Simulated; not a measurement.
## Density of states at the Fermi level (states/eV per atom)

Cell A: Sc in a hypothetical double-hcp stacking (P6₃/mmc; the real metal is hcp), 4 atoms in the cell, k-point mesh 24×24×6 on the run's own vectors. Conventional cell: a = 3.295 Å, b = 3.295 Å, c = 10.518 Å, α = 90.00°, β = 90.00°, γ = 120.00°.

Cell B: Y in a hypothetical double-hcp stacking (P6₃/mmc; the real metal is hcp), 4 atoms in the cell, k-point mesh 24×24×6 on the run's own vectors. Conventional cell: a = b = 3.6067 Å, c = 11.5838 Å, α = β = 90.00°, γ = 120.00°.

Cell C: La, double-hcp as in the real metal (P6₃/mmc), 4 atoms in the cell, k-point mesh 18×18×6 on the run's own vectors. Conventional cell: a = b = 3.7694 Å, c = 12.1134 Å, α = β = 90.00°, γ = 120.00°.

Plane-wave PAW calculations with the program, its PAW set soft_1, cutoff 420 eV, 500 eV for r2SCAN. The structures are at rest with PBE; other levels are single points on them. Neutral cells; Fermi-Dirac smearing of at most 0.10 eV in the solids, energies taken to zero width. The lattices are those relaxed with PBE, so at other levels the solids can be strained, which adds to the spread. Spin-orbit coupling is left out. A dispersion term ran beside these levels; it doesn't touch the electrons. Both spins, broadened by a Gaussian of 0.2 eV on the run's mesh.

| system | PBE | r2SCAN |
|---|---|---|
| A | 1.9 | ___ |
| B | 1.7 | 1.6 |
| C | 1.7 | ___ |

Question: What belongs in the gaps?

Answer: 
- A, r2SCAN: 1.8
- C, r2SCAN: 1.5
